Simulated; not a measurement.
Consider the following.

```
CELL_PARAMETERS angstrom
      0.06011     2.29654     2.29654
      2.29654     0.06011     2.29654
      2.29654     2.29654     0.06011
ATOMIC_POSITIONS crystal
  Ga 0.00165 0.00165 0.00165
  N  0.24835 0.24835 0.24835
```

These are r2SCAN with spin-orbit coupling, rigid bands (plane waves, PAW) values and carry that method's errors. Condition of this run: uniaxial stress along [111] of -12 GPa (compression positive) (the target of the relaxation). Geometry: cell and atoms relaxed with PBEsol, then loaded as said.

Q: What conductivity effective mass do dilute electrons have at 300 K?

A: 0.170 mₑ.

Q: What conductivity effective mass do dilute holes have at 300 K?

A: 0.83 mₑ.

Q: And the band gap?

A: 1.88 eV at this level; semilocal functionals usually fall short of the measured gap.

Rigid bands, one relaxation time for all states, no polarons. Geometry: cell and atoms relaxed with PBEsol.

GaN under load (space group R3m) is not the form stable at room temperature and pressure; it is a metastable, high-pressure, high- or low-temperature or hypothetical form.
